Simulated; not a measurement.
AlP (I-4m2), the program with PBEsol with spin-orbit coupling, rigid bands: Condition of this run: uniaxial stress zz = 1 GPa (compression positive) (the target of the relaxation). band gap 1.33 eV, N_c = 6.12e18 cm⁻³ and N_v = 2.07e19 cm⁻³ at 300 K, conductivity masses along x (a = (0.00, 2.75, 2.70) Å; b = (2.75, 0.00, 2.70) Å; c = (2.75, 2.75, 0.00) Å) of 0.270 mₑ (electrons) and 0.668 mₑ (holes). Take k_BT = 0.02585 eV.

Q: Find the intrinsic carrier density and the intrinsic Fermi level.

A: n_i = √(N_c N_v) exp(−E_g/2k_BT) = 1.13e19 × exp(−25.72) = 7.6e7 cm⁻³. The level lies (k_BT/2) ln(N_v/N_c) = 16 meV from mid-gap (positive towards the conduction band). Each 0.1 eV added to the gap lowers n_i by a factor of 6.9.

Q: A film of it is 5 nm thick, with its normal along the direction named. Estimate the confinement energies in an infinite well.

A: ħ²π²/(2m t²) = 0.376 eV·nm²/(m/mₑ × t²) gives 55.7 meV for electrons and 22.5 meV for holes, so the gap would widen to about 1.41 eV. Finite barriers and nonparabolic bands lower this, and with several valleys or bands the heaviest mass along the normal sets the lowest level, not this average.

Q: What thermal injection velocity √(2k_BT/πm) limits a ballistic channel along the direction named?

A: 1.04e7 cm/s for electrons and 6.58e6 cm/s for holes, a ratio of √(m_h/m_e) = 1.57, for dilute carriers.

Rigid, parabolic bands with the computed gap; masses take one relaxation time for all states.
